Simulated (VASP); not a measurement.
AlN: stress against strain

AlN (zinc blende, F-43m, 10.266 Å³/atom and stress up to 0.11 GPa in the relaxed cell, cube axes along x, y and z) under an equal strain ε along x and y, with z held. LDA in VASP (plane waves, PAW), 600 eV, 12×12×12 Γ-centred mesh, Gaussian smearing 0.05 eV; ions are relaxed, or left where forces stay under 0.02 eV/Å, within the symmetry of each cell. Stress is positive for a compressed cell.

Here s stands for strain and y for stress xx.

| strain (%) | stress xx (GPa) |
|---|---|
| -3.00 | ? |
| -1.50 | 7.33 |
| -1.00 | 4.75 |
| -0.50 | 2.27 |
| 0.00 | -0.11 |
| 0.50 | -2.40 |
| 1.00 | -4.60 |
| 1.50 | -6.71 |

Taking a straight line for y over the 7 complete rows: Means: s 0, y 0.076. About the means, the sum of products is -32.745 and the sum of squares of s is 7.0000; the slope is their ratio. Least squares gives y = 0.076 - 4.6779·s. Residuals (row less fit): 0.237, -0.004, -0.145, -0.186, -0.137, 0.002, 0.231; standard error 0.192 (degrees of freedom: 5). The slope gives the elastic constants C11 + C12 = 468 ± 7 GPa (± standard error of the fit, which holds the terms cut off).

**Question.** Estimate the missing y (s = -3.00); what did the run itself give?

**Answer.** y = 0.076 - 4.6779 × (-3.0) = 14.110 GPa. The calculation gives 15.71 GPa, 1.600 GPa above the prediction (7.1 % of the range of y in the table). The row lies outside the fitted rows, so this is an extrapolation. From the scatter of the fitted rows alone, a prediction at this place has a standard error of 0.299 GPa, so the miss is 5.4 times that.

A polynomial of degree 2 through the 12 other runs of the series gives 15.63 there, so most of the miss is curvature that the fit leaves out. AlN is here a metastable form; wurtzite is the usual one. Rows are the converged runs of the series near zero and its far end, less any whose ions stayed unrelaxed beside relaxed ones; series whose fitted rows scatter by over a few per cent of the range, as at a crossing or softening among them, aren't shown in this form. Most that stay on the fit to the last digits aren't either.
